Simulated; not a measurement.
A self-consistent single point of BeO (P6_3mc, 12 atoms in the cell) with the unnamed code

Level of theory: PBE, PAW files (plane waves; the unnamed code).

The input file:

Unnamed-code input:
```yaml
crystal:
  lattice:
    - [2.754129, 0.000000, 0.000000]
    - [-1.377065, 2.385146, 0.000000]
    - [0.000000, 0.000000, 13.514395]
  atoms:
    - { symbol: Be, position: [0.000000, 0.000000, 0.000000] }
    - { symbol: Be, position: [0.000000, 0.000000, 0.500000] }
    - { symbol: Be, position: [0.666667, 0.333333, 0.833250] }
    - { symbol: Be, position: [0.333333, 0.666667, 0.333250] }
    - { symbol: Be, position: [0.666667, 0.333333, 0.166500] }
    - { symbol: Be, position: [0.333333, 0.666667, 0.666500] }
    - { symbol: O, position: [0.000000, 0.000000, 0.874600] }
    - { symbol: O, position: [0.000000, 0.000000, 0.374600] }
    - { symbol: O, position: [0.666667, 0.333333, 0.707850] }
    - { symbol: O, position: [0.333333, 0.666667, 0.207850] }
    - { symbol: O, position: [0.666667, 0.333333, 0.041500] }
    - { symbol: O, position: [0.333333, 0.666667, 0.541500] }
basis:
  ecutwfc: 420.0
kpoints:
  mp_grid: { grid: [11, 11, 2] }
hamiltonian:
  xc: pbe
  pseudopotentials: { paw: { folder: ./paw }, kind: paw }
scf:
  occupations: { method: gaussian, width: 0.272 }
output:
  forces: true
  eigenvalues: true
  stress: true
```

Log, with long lists cut:

```
WARN the atoms were moved onto the symmetric positions of the space group found under crystal.symmetry.tolerance 1.0e-5 (fractional …
WARN dft: RAYON_NUM_THREADS=1 ignored (pool sized by the plan → 1); use --threads N
Pseudopotentials: kind: paw
Pseudopotential: Be, paw, valence charge 2
Pseudopotential: O, paw, valence charge 6
Crystal: 12 atoms, lattice volume = 88.776 Å³
Basis set: ecut = 420 eV, 1719 PW (Γ), exchange–correlation on 40×40×192 points (8 copies of the dense FFT grid, shifted against one another)
Bands: 36, of which v1, the nominal top of the filled ones, is band 24 counted from 1 (23 counted from 0)
Symmetry: 12 space group operations
Space group: P63mc (ITA 186), of the structure as read, at distance tolerance 4.5e-5 Å
k-points: 32 of 242
Initial density: superposition of atomic densities (chi_scale 0.1, normalization cell, long waves kept (reshape's long-wave potential 0.00 eV rms))
Initial wavefunctions: pseudopotential atomic-orbital guess
Eigensolver: davidson
Functional: x = pbe(κ = 0.804, μ = 0.2195149727645171), c = pbe(β = 0.06672455060314922)
SCF iter   1: F=—  HF=-3981.739849 eV  |F-HF|=—  |Δ(HF+E_count)|=         —  Δρ=1.16e-1  dr2=1.11e1  ethr=3.10e-3  ⟨swp⟩=8.6  Hψ=6086  notcnv=0
all-band conjugate gradients solve this SCF's bands
preconditioner: auto → none
SCF iter   2: F=—  HF=-3978.973509 eV  |F-HF|=—  |Δ(HF+E_count)|=    2.77e0  Δρ=3.27e-2  dr2=5.86e-1  ethr=3.10e-3  ⟨swp⟩=2.0  Hψ=2346  notcnv=0  defer=214
SCF iter   3: F=—  HF=-3979.016258 eV  |F-HF|=—  |Δ(HF+E_count)|=   4.27e-2  Δρ=1.25e-2  dr2=9.63e-2  ethr=1.22e-3  ⟨swp⟩=1.0  Hψ=952  notcnv=0  defer=214
SCF iter   4: F=—  HF=-3979.041183 eV  |F-HF|=—  |Δ(HF+E_count)|=   2.49e-2  Δρ=7.82e-4  dr2=2.70e-4  ethr=2.01e-4  ⟨swp⟩=2.0  Hψ=1706  notcnv=0  defer=214
SCF iter   5: F=—  HF=-3979.041371 eV  |F-HF|=—  |Δ(HF+E_count)|=   1.87e-4  Δρ=2.97e-4  dr2=5.13e-5  ethr=5.62e-7  ⟨swp⟩=2.0  Hψ=1574  notcnv=0  defer=214
SCF iter   6: F=—  HF=-3979.041385 eV  |F-HF|=—  |Δ(HF+E_count)|=   1.46e-5  Δρ=3.85e-5  dr2=1.34e-6  ethr=1.07e-7  ⟨swp⟩=2.0  Hψ=1722  notcnv=0  defer=214
SCF iter   7: F=-3979.041385 eV  HF=-3979.041385 eV  |F-HF|=2.41e-8  |Δ(HF+E_count)|=   1.38e-7  Δρ=9.33e-6  dr2=3.63e-8  ethr=2.08e-10  ⟨swp⟩=14.6  Hψ=6857  notcnv=0
SCF 1 converged in 7 iterations: F = -3979.041385 eV  dr2 = 3.63e-8
SCF converged after 7 iterations
Free energy (F): -3979.041385 eV
Harris-Foulkes:  -3979.041385 eV  (|F-HF|=2.41e-8)
Internal energy: -3979.041385 eV  (E = F + TS)
E sigma→0 (E₀):  -3979.041385 eV
Fermi energy:    8.534494 eV
--- Per-component energies (eV) ---
  E_band       = -46.416982
  E_kinetic    = 1146.295442
  E_local      = -2079.159142  (includes V_loc(G=0)·N_el)
  E_nonlocal   = 337.612297
  E_hartree    = 748.305836
  E_xc         = -553.590305
  E_vxc        = -674.560038  (∫ρ·V_xc dr)
  E_paw        = -1332.939970  (= ΣΔE_a)
  E_vpaw       = -273.226799  (= ΣTr[D̂ρ^β])
  E_aug_tail   = 0.004730  (compensation charges beyond the density's cutoff)
  E_ewald      = -2245.570273
  E_smearing   = -0.000000  (= −TS)
  E_closure    = -0.000000  (closes the sum)
  Σ components = -3979.041385   (vs F -3979.041385, Δ=0.00e0)
--- Forces (eV/Å), atoms counted from 1 ---
  atom   1  Be     0.00000000     0.00000000    -0.06909908
  atom   2  Be     0.00000000    -0.00000000    -0.06909908
  atom   3  Be    -0.00000000    -0.00000000     0.04289314
  atom   4  Be     0.00000000     0.00000000     0.04289314
  atom   5  Be     0.00000000     0.00000000     0.02705265
  atom   6  Be    -0.00000000    -0.00000000     0.02705265
  atom   7  O     -0.00000000    -0.00000000     0.01185162
  atom   8  O      0.00000000     0.00000000     0.01185162
  atom   9  O     -0.00000000    -0.00000000     0.02938742
  atom  10  O      0.00000000     0.00000000     0.02938742
  atom  11  O      0.00000000     0.00000000    -0.04208305
  atom  12  O     -0.00000000    -0.00000000    -0.04208305
  max |Σ_I F_I| component: 5.39e-6 eV/Å
--- Stress (GPa, compression-positive) ---
       -9.954307       0.000000       0.000000
        0.000000      -9.954307       0.000000
        0.000000       0.000000     -11.108823
  P = ⅓ Tr σ = -10.3391 GPa (-103.391 kbar)
  The stress holds the Pulay correction. Without it, at fixed plane waves, as pw.x and ABINIT print it: P = -10.8138 GPa
--- Band table (eV; the first three rows and the last of 32) ---
  k-point 0: bands = ["-13.1135", "-12.8125", "-12.7569", "-12.0352", "-11.9910", "-11.5433", "-0.6693", "0.5597", "0.6258", "3.3294", "3.3721", "4.2682", "4.2682", "4.4294", "4.4294", "4.4892", "4.4892", "4.8531", "4.8531", "4.8894", "4.8894", [...]
  k-point 1: bands = ["-13.0290", "-13.0290", "-12.4210", "-12.4210", "-11.6763", "-11.6763", "-0.3331", "-0.3331", "1.9069", "1.9069", "4.3170", "4.3170", "4.3170", "4.3170", "4.5764", "4.5764", "4.6609", "4.6609", "4.6609", "4.6609", "5.0340", [...]
  k-point 2: bands = ["-13.0237", "-12.7296", "-12.6739", "-11.9717", "-11.9273", "-11.4943", "-0.5506", "0.6226", "0.6912", "3.2093", "3.2544", "3.8914", "4.0944", "4.1064", "4.1530", "4.2946", "4.3510", "4.5646", "4.5798", "4.7153", "4.7697", [...]
  k-point 31: bands = ["-11.2779", "-11.2779", "-11.1884", "-11.1884", "-11.1121", "-11.1121", "0.2035", "0.2035", "0.5612", "0.5612", "1.0943", "1.0943", "1.4935", "1.4935", "1.9337", "1.9337", "2.3999", "2.3999", "3.0252", "3.0252", "3.4138", [...]
```

The run converged in 7 iterations.

The starting cell was generated: these elements placed on a structure prototype, without a prior relaxation; it need not be a known phase or ordering of this composition. Its lattice was rescaled by a random factor within 2.5 % of one. With a pressure of about -10 GPa the cell is away from its equilibrium volume at this level. The unnamed code's pressure includes its estimate of the finite-basis (Pulay) stress.
